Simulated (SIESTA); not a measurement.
Worked example: self-consistent single point of SrMg₂ (Fd-3m, 6 atoms in the cell) in SIESTA.

Method: GGA PBEsol, numerical atomic orbitals DZP, PseudoDojo PBEsol standard norm-conserving potentials (rewritten from UPF to PSML) (SIESTA).

```yaml
crystal:
  lattice:
    - [0.00000, 4.54476, 4.54476]
    - [4.54476, 0.00000, 4.54476]
    - [4.54476, 4.54476, 0.00000]
  atoms:
    - { symbol: Sr, position: [0.50000, 0.50000, 0.50000] }
    - { symbol: Sr, position: [0.75000, 0.75000, 0.75000] }
    - { symbol: Mg, position: [0.12500, 0.12500, 0.62500] }
    - { symbol: Mg, position: [0.12500, 0.62500, 0.12500] }
    - { symbol: Mg, position: [0.12500, 0.12500, 0.12500] }
    - { symbol: Mg, position: [0.62500, 0.12500, 0.12500] }
```

Reference input (self-consistent single point, DFT, GGA PBEsol, numerical atomic orbitals DZP, PseudoDojo PBEsol standard norm-conserving potentials (rewritten from UPF to PSML)): XC.functional = GGA; XC.authors = PBEsol; potentials = PseudoDojo PBEsol standard; PAO.BasisSize = DZP; PAO.EnergyShift = 0.005 Ry; MeshCutoff = 300 Ry; kgrid.MonkhorstPack = 4 4 4; OccupationFunction = MP; OccupationMPOrder = 0; ElectronicTemperature = 50 meV; MaxSCFIterations = 150; SCF.Mixer.Method = Pulay. This run's input differs from it in these lines:

```diff
@@ -32,5 +32,5 @@
 %block kgrid.MonkhorstPack
-    4   0   0  0.0
-    0   4   0  0.0
-    0   0   4  0.0
+    5   0   0  0.0
+    0   5   0  0.0
+    0   0   5  0.0
 %endblock kgrid.MonkhorstPack
```

Output (repeated stretches shortened):

```
        iscf     Eharris(eV)        E_KS(eV)     FreeEng(eV)     dDmax    Ef(eV) dHmax(eV)
   scf:    1    -8293.741826    -8311.977519    -8311.981835  1.284121 -3.485353  2.743595
   scf:    2    -8312.107256    -8312.043228    -8312.047543  0.068157 -3.498180  2.117005
   scf:    3    -8312.197009    -8312.128219    -8312.132538  0.200051 -3.539237  0.077772
   scf:    4    -8312.129106    -8312.128707    -8312.133026  0.016085 -3.538418  0.040779
   scf:    5    -8312.128780    -8312.128746    -8312.133064  0.003768 -3.538148  0.023518
   scf:    6    -8312.128759    -8312.128760    -8312.133078  0.002193 -3.538274  0.013119
   scf:    7    -8312.128768    -8312.128765    -8312.133083  0.000827 -3.538219  0.001086
   scf:    8    -8312.128765    -8312.128765    -8312.133083  0.000061 -3.538222  0.000048
SCF Convergence by DM+H criterion
max |DM_out - DM_in|         :     0.0000610282
max |H_out - H_in|      (eV) :     0.0000478129
SCF cycle converged after 8 iterations

Using DM_out to compute the final energy and forces

siesta: E_KS(eV) =            -8312.1288

siesta: E_KS - E_eggbox =     -8312.1288

siesta: Atomic forces (eV/Ang):
     1    0.000012    0.000012    0.000012
     2   -0.000012   -0.000012   -0.000012
     3   -0.000000   -0.000000   -0.000000
     4   -0.000000   -0.000000   -0.000000
     5   -0.000000   -0.000000   -0.000000
     6   -0.000000   -0.000000   -0.000000
   Tot   -0.000001   -0.000001   -0.000001
   Max    0.000012
   Res    0.000007    sqrt( Sum f_i^2 / 3N )
   Max    0.000012    constrained

   [... lines left out ...]
siesta: FreeEng =     -8312.133083
siesta: Cell volume =        187.741993 Ang**3
siesta:          29.95007388         29.95029751  kBar
   [... lines left out ...]
   4 10.450   1.999   1.938  -0.604   2.010   2.010   2.010   0.363   0.363
   [... 5 lines left out ...]

mulliken: Qtot =       60.000

Mulliken Atomic Populations:
Atom #   charge [q] valence [e]  Species
     1     0.899536    9.100464  Sr
     2     0.899536    9.100464  Sr
     3    -0.449761   10.449761  Mg
     4    -0.449761   10.449761  Mg
     5    -0.449790   10.449790  Mg
     6    -0.449761   10.449761  Mg
 Total     0.000000
```

The run converged in 8 iterations. Against the reference run the free energy falls by 7.4 meV/atom and the pressure moves little (2.98 to 2.99 GPa).

The starting cell comes from a database of computed structures (which also holds hypothetical and non-ambient phases and stackings), without a prior relaxation at this level. Values carry the incompleteness of an atom-centred basis.
